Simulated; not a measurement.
Starting geometry of a relaxation of a model of amorphous Zr₂₀O₄₅Ta₂, as a machine-learned potential (CHGNet) left it. It is a model cell: composition and starting density were chosen by hand, and all elements were melted together.

```xyz
67
Lattice="9.5248 0.0000 0.0000 0.0000 9.5248 0.0000 0.0000 0.0000 9.5248" Properties=species:S:1:pos:R:3 pbc="T T T"
Zr     1.2316     0.1819     8.5551
Zr     8.6916     2.7999     7.9235
Zr     0.3397     7.6776     1.7190
Zr     6.5297     0.0479     2.5400
Zr     3.5704     8.7635     1.4109
Zr     4.8398     5.4842     0.4253
Zr     7.7981     7.9682     5.0872
Zr     3.7041     7.8501     7.2676
Zr     4.6741     1.7509     7.9938
Zr     3.3198     0.8932     5.1225
Zr     1.6642     7.1182     4.5898
Zr     6.6557     2.4064     4.7981
Zr     3.7952     2.6412     2.0660
Zr     0.4502     1.2409     2.8191
Zr     9.4058     6.5125     7.8425
Zr     7.2299     3.8193     1.8608
Zr     7.2103     9.2644     8.5463
Zr     9.1679     4.5795     4.4436
Zr     1.1733     4.0546     0.3688
Zr     5.3391     6.0130     3.6383
O      3.1736     4.2219     0.6044
O      2.8769     0.3944     7.2260
O      1.6889     2.6865     2.0387
O      2.1837     7.7947     2.6528
O      0.0078     8.2931     3.8790
O      4.1659     0.4899     3.0042
O      5.2711     6.6945     8.3079
O      7.3764     0.4401     4.5800
O      0.6431     6.0730     0.4042
O      6.7879     1.7854     8.4067
O      9.1720     6.3256     5.5707
O      5.9504     8.9942     0.7309
O      8.4423     0.0727     1.8696
O      5.3232     9.2228     7.6665
O      7.8056     7.9133     7.1175
O      1.3953     4.1462     5.2886
O      3.6231     5.6950     6.7711
O      6.8142     5.4858     0.8453
O      1.4325     0.0428     1.1965
O      8.9708     0.7557     7.6205
O      0.5128     5.8260     3.0902
O      5.0635     4.3221     2.2548
O      1.0969     2.1987     8.7984
O      6.0180     6.7009     5.5632
O      4.5050     6.9356     1.8462
O      6.1626     2.1413     2.6901
O      1.4439     7.5660     6.9196
O      8.6966     2.8302     3.2415
O      7.6386     5.1725     7.5856
O      0.5626     4.5017     7.9450
O      5.4037     4.2074     5.3969
O      9.1793     8.2225     9.2200
O      3.3436     8.3209     5.1913
O      6.5688     7.7112     3.3734
O      3.2897     2.7857     6.8007
O      7.2169     4.8988     3.6455
O      2.8584     8.1270     9.1219
O      5.2553     1.4915     5.8552
O      3.3434     5.7422     4.1715
O      5.2305     3.9558     8.3074
O      8.6265     3.3296     0.4712
O      3.5546     2.8237     4.1117
O      8.1809     3.1422     5.9031
O      1.4208     1.0289     4.5100
O      3.9333     1.3487     0.4002
Ta     5.8726     5.3176     7.0333
Ta     3.2327     4.2028     5.5547
```

Computed with PBE, scalar-relativistic without spin-orbit coupling (plane waves to 420 eV, PAW). Sampling: the zone centre alone; Fermi-Dirac width 0.02 eV; no spin polarisation. The cell may change its shape at fixed volume.

Bonds are counted up to Zr-Zr 3.41 Å, Zr-O 2.78 Å, Zr-Ta 3.27 Å, O-O 1.58 Å, O-Ta 2.60 Å, Ta-Ta 3.12 Å. Two cations that share two anions don't count as bonded, nor two that share one unless they lie closer than Zr-Zr 3.32 Å, Zr-Ta 3.18 Å, Ta-Ta 3.04 Å.

Q: What does the relaxation do?

A: The energy falls by 21 meV/atom in 41 steps, and the largest force component goes from 0.55 to 0.027 eV/Å. The calculation finished and met its thresholds. Stress components of up to 0.3 GPa stay. Mean coordination at one set of cut-offs (metal atoms count anions alone where O, N, F or Cl are present): Zr 6.55 to 6.45, O 3.18 to 3.13, Ta 6.00 to 6.00.

Q: Which 6 atoms move most, and how (Å, apart from the cell's own change and a common shift)?

A: 
```
atom     dx     dy     dz
----  -----  -----  -----
O41   -0.94  -0.23  -0.42
O26   -1.04   0.14   0.07
O57    0.62  -0.57   0.38
O36    0.16   0.53  -0.54
O47   -0.07   0.15   0.71
O45    0.31   0.48   0.41
```
